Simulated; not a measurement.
# BAs, element substitutions

Consider BAs in the zinc blende structure (space group F-43m, No. 216; a = 4.8093 Å).

Each row replaces one element on all its sites; cell and atoms are relaxed.

All numbers come from plane-wave PAW DFT at the PBE level (unnamed code 420 eV), no spin-orbit coupling.

```
case     lattice parameter a  band gap
-------  -------------------  --------
base                 4.809 Å   1.21 eV
As → Ga              4.942 Å      zero
As → P               4.548 Å   1.25 eV
B → Li               5.717 Å      zero
B → Be               5.174 Å      zero
```

Whether these cells are dynamically stable was not tested. As relaxed here, GaB, LiAs and BeAs are hypothetical phases, not in the database extracts checked. All final runs are without spin polarisation. An odd electron count without spin: BeAs.
